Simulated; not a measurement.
## What H interstitial (started 1.73 Å from the nearest host atom), symmetric start does to NbN

The reference is a 16-atom supercell of NbN in the rock salt structure (space group Fm-3m, No. 225; a = 4.4212 Å) at its relaxed geometry.

Perturbation: a neutral H interstitial (started 1.73 Å from the nearest host atom), symmetric start, atoms relaxed at fixed cell.

Calculations: PBE, spin-orbit coupling left out, earlier PAW set. Settings: 7×7×7 k-points, 0.05 eV Fermi–Dirac smearing.

```tsv
quantity	base	changed	shift
pressure	0.1 GPa	4.5 GPa	+4.4 GPa
final site of the added atom	–	4 Nb at 1.82 Å (tetrahedral)	–
```

Final structure:

```xyz
17
Lattice="0.0000 4.4212 4.4212 4.4212 0.0000 4.4212 4.4212 4.4212 0.0000" Properties=species:S:1:pos:R:3 pbc="T T T"
N     -0.0954    -0.0954    -0.1157
N      2.3060     2.3060    -0.1157
N      2.3053    -0.0947     2.2828
N      4.3580     2.2738     2.2516
N     -0.0947     2.3053     2.2828
N      2.2738     4.3580     2.2516
N      2.2742     2.2742     4.3375
N      4.3575     4.3575     4.3375
Nb     2.1576     2.1576     2.1366
Nb     4.4741     4.4741     2.1366
Nb     4.4746     2.1572     4.4514
Nb     6.5560     4.4970     4.4742
Nb     2.1572     4.4746     4.4514
Nb     4.4970     6.5560     4.4742
Nb     4.4960     4.4960     6.5356
Nb     6.5569     6.5569     6.5356
H      1.1053     1.1053     1.0830
```

The cell is small, so the values are those of an ordered compound at a high defect concentration; dilute-limit values will differ. The H atom started off the tetrahedral site, in a cell of lower symmetry (Imm2), and relaxed into it. No start without symmetry was tried, so a saddle isn't ruled out. The final runs are not spin-polarised. The defect cell is not spin-polarised.
